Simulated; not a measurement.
**Au: response to strain**

Base system: Au in the fcc (Cu type) structure (space group Fm-3m, No. 225; a = 4.1245 Å; relaxed with 0.1 eV smearing). Axes: x, y, z lie along the cube axes.

Strains are applied to the cell and any free atomic positions relax; under biaxial strain the out-of-plane vector relaxes too.

Calculations: r2SCAN/PAW, no spin-orbit coupling.

Candidates:
(a) biaxial strain −0.50 %, plane normal [001], relaxed out of plane
(b) biaxial strain −2.50 %, plane normal [001], relaxed out of plane
(c) biaxial strain −2.00 %, plane normal [001], relaxed out of plane
(d) biaxial strain −3.00 %, plane normal [001], relaxed out of plane
(e) biaxial strain −1.00 %, plane normal [001], relaxed out of plane

Q: Order them by out-of-plane strain, highest first.

A: (d) biaxial strain −3.00 %, plane normal [001], relaxed out of plane (+5.23 %), (b) biaxial strain −2.50 %, plane normal [001], relaxed out of plane (+4.39 %), (c) biaxial strain −2.00 %, plane normal [001], relaxed out of plane (+3.55 %), (e) biaxial strain −1.00 %, plane normal [001], relaxed out of plane (+1.81 %), (a) biaxial strain −0.50 %, plane normal [001], relaxed out of plane (+0.91 %)

Whether these cells are dynamically stable was not tested.
